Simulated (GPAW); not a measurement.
Input and output of a self-consistent single point for ZrO2 (Fm-3m, 12 atoms in the cell) (GPAW).

Computed with PBE, GPAW PAW datasets PBE (gpaw-data 1.0.1) (plane waves; GPAW).

The change in words: 2 x 2 x 1 supercell; kpts: 5 5 5 → 3 3 5. Reference geometry:
```
ZrO2
1.0
    0.00000     2.55773     2.55773
    2.55773     0.00000     2.55773
    2.55773     2.55773     0.00000
Zr O
1 2
Direct
  0.00000   0.00000   0.00000
  0.25000   0.25000   0.25000
  0.75000   0.75000   0.75000
```

Reference input (self-consistent single point, DFT PBE, plane waves, GPAW PAW datasets PBE (gpaw-data 1.0.1)): mode = pw; ecut = 900 eV; xc = PBE; kpts = 5 5 5; mesh shift (steps) = 0 0 0; occupations.name = fermi-dirac; occupations.width = 0.01 eV; nbands = -4; convergence.density = 1e-05 e/electron; convergence.bands = -2; symmetry.symmorphic = false; symmetry.tolerance = 0.0005. This run's input differs from it in these lines:

```diff
@@ -4,9 +4,18 @@
 
-atoms = Atoms(['Zr', 'O', 'O'],
-              cell=[[0.000000, 2.557725, 2.557725],
-                    [2.557725, 0.000000, 2.557725],
+atoms = Atoms(['Zr', 'Zr', 'Zr', 'Zr', 'O', 'O', 'O', 'O', 'O', 'O', 'O', 'O'],
+              cell=[[0.000000, 5.115450, 5.115450],
+                    [5.115450, 0.000000, 5.115450],
                     [2.557725, 2.557725, 0.000000]],
               positions=[[0.000000, 0.000000, 0.000000],
+                         [2.557725, 0.000000, 2.557725],
+                         [0.000000, 2.557725, 2.557725],
+                         [2.557725, 2.557725, 5.115450],
                          [1.278863, 1.278863, 1.278863],
-                         [3.836588, 3.836588, 3.836588]],
+                         [3.836587, 1.278863, 3.836588],
+                         [1.278863, 3.836587, 3.836587],
+                         [3.836587, 3.836587, 6.394312],
+                         [3.836588, 3.836588, 3.836588],
+                         [6.394312, 3.836588, 6.394312],
+                         [3.836588, 6.394312, 6.394312],
+                         [6.394312, 6.394312, 8.952037]],
               pbc=True)
@@ -15,3 +24,3 @@
             xc='PBE',
-            kpts=(5, 5, 5),
+            kpts=(3, 3, 5),
             occupations={'name': 'fermi-dirac', 'width': 0.01},
```

Log, with long lists cut:

```
     iter     time        total  log10-change:
                         energy   eigst   dens
iter:   1 --:--:--  -128.162668   +0.49
iter:   2 --:--:--  -123.605223   -0.49  -0.88
iter:   3 --:--:--  -111.163509   +0.48  -0.92
iter:   4 --:--:--  -112.279362   -0.91  -1.31
iter:   5 --:--:--  -117.615499   -0.35  -1.32
   [... 8 lines left out ...]
iter:  14 --:--:--  -112.147888   -2.34  -2.19
iter:  15 --:--:--  -112.358454   -1.74  -2.06
iter:  16 --:--:--  -112.007354   -1.27  -1.85
iter:  17 --:--:--  -112.036967   -1.51  -2.46
iter:  18 --:--:--  -112.041066c  -2.38  -2.79
iter:  19 --:--:--  -112.032336c  -2.97  -2.67
   [... lines left out ...]
iter: 100 --:--:--  -112.029096c  -4.90  -9.54c

Did not converge!

Here are some tips:

1) Make sure the geometry and spin-state is physically sound.
2) Use less aggressive density mixing.
3) Solve the eigenvalue problem more accurately at each scf-step.
4) Use a smoother distribution function for the occupation numbers.
5) Try adding more empty states.
6) Use enough k-points.
7) Don't let your structure optimization algorithm take too large steps.
8) Solve the Poisson equation more accurately.
9) Better initial guess for the wave functions.

See details here:

    https://gpaw.readthedocs.io/documentation/convergence.html
Traceback (most recent call last):
   [... frames left out ...]
gpaw.KohnShamConvergenceError: Did not converge!  See text output for help.
```

The run ended unconverged after 100 iterations. 

The starting cell has typed, rounded lattice constants, without a prior relaxation at this level. Its lattice was rescaled by up to half a per cent.

Cost on one core of a shared machine: roughly 20 min.
